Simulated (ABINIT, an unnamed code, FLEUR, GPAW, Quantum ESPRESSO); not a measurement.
## One structure in several programs: LaNi2B2C (I4/mmm, 6 atoms in the cell)

Self-consistent single point.

```
LaNi2B2C
1.0
   -1.88921     1.88921     4.90920
    1.88921    -1.88921     4.90920
    1.88921     1.88921    -4.90920
La Ni B C
1 2 2 1
Direct
  0.00000   0.00000   0.00000
  0.75000   0.25000   0.50000
  0.25000   0.75000   0.50000
  0.34813   0.34813   0.00000
  0.65187   0.65187   0.00000
  0.50000   0.50000   0.00000
```

All programs got the same cell, k-point mesh and kind of occupations (in the unnamed code's words: kpoints.mp_grid.grid = 8 8 8; scf.occupations.method = fermi_dirac; scf.occupations.width = 0.1 eV); potentials, basis and cutoffs are each program's usual ones.

```
code                                                                                     model  pressure (GPa)  largest force (eV/Å)           cutoff
----------------  ----------------------------------------------------------------------------  --------------  --------------------  ---------------
ABINIT                                                      LDA (PW92), PAW (JTH v2.0 LDA PAW)          -12.52                 0.030            60 Ry
GPAW                             LDA (Perdew-Wang 92), GPAW PAW datasets LDA (gpaw-data 1.0.1)               –                 0.036           950 eV
Quantum ESPRESSO                           LDA (PZ), GBRV 1.5 ultrasoft (LDA) pseudopotentials           -8.38                 0.055            50 Ry
FLEUR             LDA (Perdew-Zunger), all-electron FLAPW (FLEUR), scalar-relativistic valence               –                 0.078  Kmax 4.6 1/bohr
unnamed                                                    LDA (PW92), PAW files made with PBE           -8.85                 0.045          default
```

A dash marks a value that a program does not give, or that is left out as unsure.

The spread over the programs that give each value: pressure within 4.14 GPa; largest force within 0.048 eV/Å.

The starting cell comes from a database of computed structures (which also holds hypothetical and non-ambient phases and stackings), without a prior relaxation at this level. On the unnamed code's run: Spin polarisation is off. In the base run, with a pressure of about -9 GPa the cell is away from its equilibrium volume at this level.

Question: Why do the programs differ, and what cannot be compared?

Answer: Differences of this kind can come from the potentials, where these differ, and from what each basis and cutoff leave unconverged. The valence holds different numbers of electrons (ABINIT 57, GPAW 53, Quantum ESPRESSO 57, FLEUR 53, the unnamed code 57). The zero of total energies and Fermi levels follows the potentials and each program's conventions, so they are not compared here. FLEUR treats all electrons, but the usual bases taken here (sphere radii, linearisation, local orbitals, empty states) were not tested for convergence, so the values are no reference for the others. The unnamed code's pressure is given at a fixed set of plane waves, as the other plane-wave codes print theirs; with its correction for the finite basis it is -8.72 GPa. The pressure of GPAW is left out: its cutoff lies under the one at which its stress was checked. The same LDA comes in different parametrisations, which differ slightly. In the pressure, ABINIT (by 3.67) lies more than 1 GPa from the median of the plane-wave programs. Its run warned that the PAW spheres of neighbouring B and C atoms overlap (by 2.6 %), and its pressure was not tested against a higher cutoff, so this gap may be numerical and says nothing about the material.

Left out of this page: Elk (not drawn, or without a comparable value).

Keys are those of the unnamed code.
